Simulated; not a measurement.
Response to strain in BP

The parent structure is BP in the zinc blende structure (space group F-43m, No. 216; a = 4.5202 Å).

Strains are applied to the cell and any free atomic positions relax.

All numbers come from an electronic-structure code, PBEsol, PAW, cutoff 420 eV, no spin-orbit coupling.

Notes on the quantities. hole mass: degenerate bands, along [100].

```json
[
 {"variant": "base", "hole mass": "0.25, 0.25, 0.34 mₑ (at Γ)", "smallest direct gap": "3.38 eV", "shortest interatomic distance": "195.7 pm", "width of the top valence band": "5.60 eV"},
 {"variant": "isotropic strain −3.00 %", "hole mass": "0.24, 0.24, 0.39 mₑ (at Γ)", "smallest direct gap": "3.54 eV", "shortest interatomic distance": "189.9 pm", "width of the top valence band": "6.15 eV"},
 {"variant": "isotropic strain −2.50 %", "hole mass": "0.24, 0.24, 0.38 mₑ (at Γ)", "smallest direct gap": "3.51 eV", "shortest interatomic distance": "190.8 pm", "width of the top valence band": "6.05 eV"},
 {"variant": "isotropic strain −2.00 %", "hole mass": "0.24, 0.24, 0.38 mₑ (at Γ)", "smallest direct gap": "3.48 eV", "shortest interatomic distance": "191.8 pm", "width of the top valence band": "5.96 eV"},
 {"variant": "isotropic strain −1.50 %", "hole mass": "0.25, 0.25, 0.37 mₑ (at Γ)", "smallest direct gap": "3.45 eV", "shortest interatomic distance": "192.8 pm", "width of the top valence band": "5.87 eV"},
 {"variant": "isotropic strain −1.00 %", "smallest direct gap": "3.43 eV", "shortest interatomic distance": "193.8 pm", "width of the top valence band": "5.78 eV"},
 {"variant": "isotropic strain +1.00 %", "hole mass": "0.25, 0.25, 0.33 mₑ (at Γ)", "smallest direct gap": "3.34 eV", "shortest interatomic distance": "197.7 pm", "width of the top valence band": "5.43 eV"},
 {"variant": "isotropic strain +1.50 %", "hole mass": "0.26, 0.26, 0.32 mₑ (at Γ)", "smallest direct gap": "3.32 eV", "shortest interatomic distance": "198.7 pm", "width of the top valence band": "5.34 eV"},
 {"variant": "isotropic strain +2.50 %", "hole mass": "0.26, 0.26, 0.31 mₑ (at Γ)", "smallest direct gap": "3.28 eV", "shortest interatomic distance": "200.6 pm", "width of the top valence band": "5.18 eV"},
 {"variant": "isotropic strain +3.00 %", "hole mass": "0.26, 0.26, 0.30 mₑ (at Γ)", "smallest direct gap": "3.26 eV", "shortest interatomic distance": "201.6 pm", "width of the top valence band": "5.10 eV"}
]
```

Masses are band curvatures over ±0.01 Å⁻¹ around the edge. Whether these cells are dynamically stable was not tested.
